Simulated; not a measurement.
## La2O3, carrier doping

Start from La$_{2}$O$_{3}$ (space group P-3m1, No. 164; a = 3.940 Å, c = 6.188 Å).

Carriers are added with a uniform background; the cell is held fixed and the atoms in it are relaxed. All runs are without spin polarisation, so magnetic states, which dense holes in flat O 2p bands can favour, were not tried; the Fermi–Dirac width is that of 300 K.

The values are results of PBE, no spin-orbit coupling, not measurements.

Notes on the quantities. Fermi level from band edge: Fermi level relative to the doped band's edge (positive inside the band; to 0.05 eV).

| change | gap between the host's bands | Fermi level from band edge | gap character |
|---|---|---|---|
| undoped | 3.83 eV | – | indirect, L → M |
| electrons 2.0×10^21 cm⁻³ | 3.83 eV | +0.10 eV | indirect, H–A (29 % along) → M |
| electrons 3.0×10^21 cm⁻³ | 3.83 eV | +0.15 eV | indirect, H–A (29 % along) → K |
| electrons 5.0×10^21 cm⁻³ | 3.80 eV | +0.20 eV | indirect, H–A (21 % along) → K |
| electrons 7.0×10^21 cm⁻³ | … | +0.30 eV | indirect, H–A (21 % along) → K |
| holes 2.0×10^21 cm⁻³ | 3.94 eV | +0.05 eV | indirect, H–A (29 % along) → M |
| holes 3.0×10^21 cm⁻³ | 3.99 eV | +0.05 eV | indirect, H–A (21 % along) → M |
| holes 5.0×10^21 cm⁻³ | 4.08 eV | +0.10 eV | indirect, H–A (21 % along) → M |
| holes 7.0×10^21 cm⁻³ | … | +0.10 eV | indirect, H–A (21 % along) → M |

Some entries are withheld; estimate them.


- electrons 7.0×10^21 cm⁻³, gap between the host's bands: 3.78 eV
- holes 7.0×10^21 cm⁻³, gap between the host's bands: 4.16 eV

Charged cell with a jellium background: band edges are those of the host's band count, energies are not comparable with the neutral cell, and many-body gap narrowing is missing. Gaps are read on the SCF mesh and a high-symmetry path. No phonon test of stability was made.
